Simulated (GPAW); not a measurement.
Troubleshooting GPAW: a failed run on W (Im-3m, 1 atom in the cell). The aim is a self-consistent single point with DFT PBE, plane waves, GPAW PAW datasets PBE (gpaw-data 1.0.1).

Cell that was meant: a = 2.7763 Å, b = 2.7763 Å, c = 2.7763 Å, α = 109.47°, β = 109.47°, γ = 109.47°.

Part of the input:

```python
calc = GPAW(mode=PW(600),
            xc='PBE',
            kpts=(19, 19, 19),
            occupations=FermiDirac(298.15),
            nbands=-5,
            convergence={'density': 1e-05},
            symmetry={'symmorphic': False, 'tolerance': 0.0005},
            maxiter=40,
            txt='-')

atoms.calc = calc
```

Output, abridged:

```
     iter     time        total  log10-change:
                         energy   eigst   dens
iter:   1 --:--:-- -2244.605953
iter:   2 --:--:-- -2244.521622   +0.36  -0.91
iter:   3 --:--:-- -2239.352583   -0.05  -0.93
iter:   4 --:--:-- -2239.261940   -0.80  -1.52
iter:   5 --:--:-- -2239.251531   -1.36  -1.91
iter:   6 --:--:-- -2239.241582   -1.77  -1.88
iter:   7 --:--:-- -2239.262122   -2.27  -2.78
iter:   8 --:--:-- -2239.262438   -2.62  -2.68
iter:   9 --:--:-- -2239.266624c  -1.53  -2.72
iter:  10 --:--:-- -2239.262294c  -2.93  -2.78
iter:  11 --:--:-- -2239.263475c  -3.22  -3.51
   [... lines left out ...]

Did not converge!

Here are some tips:

1) Make sure the geometry and spin-state is physically sound.
2) Use less aggressive density mixing.
3) Solve the eigenvalue problem more accurately at each scf-step.
4) Use a smoother distribution function for the occupation numbers.
5) Try adding more empty states.
6) Use enough k-points.
7) Don't let your structure optimization algorithm take too large steps.
8) Solve the Poisson equation more accurately.
9) Better initial guess for the wave functions.

See details here:

    https://gpaw.readthedocs.io/documentation/convergence.html
Traceback (most recent call last):
   [... frames left out ...]
gpaw.KohnShamConvergenceError: Did not converge!  See text output for help.
```

### Question
Diagnose the run.

### Answer
The fault is the smearing width. `FermiDirac` takes its width in eV, and 298.15 looks like room temperature in kelvin, so the electrons are smeared over hundreds of eV, far more than the few empty bands can hold. To fix it, give a small width in eV, such as 0.1. The run ended unconverged after 40 iterations.

The sound input it was made from differs as follows (other fixes are possible):
```diff
-            occupations=FermiDirac(298.15),
+            occupations=FermiDirac(0.1),
-            maxiter=40,
+            maxiter=100,
```

With that input, the run converged in 12 iterations: free energy E − TS (from the program's reference atoms) -11.5833 eV; Fermi level (on the code's own zero) 13.92 eV; pressure -6.34 GPa (DFT PBE, plane waves, GPAW PAW datasets PBE (gpaw-data 1.0.1)).

On the sound input: the starting cell comes from a database of computed structures (which also holds hypothetical and non-ambient phases and stackings), without a prior relaxation at this level. Its lattice was rescaled by a random factor within 2.5 % of one. Spin polarisation is off. With a pressure of about -6 GPa the cell is away from its equilibrium volume at this level.
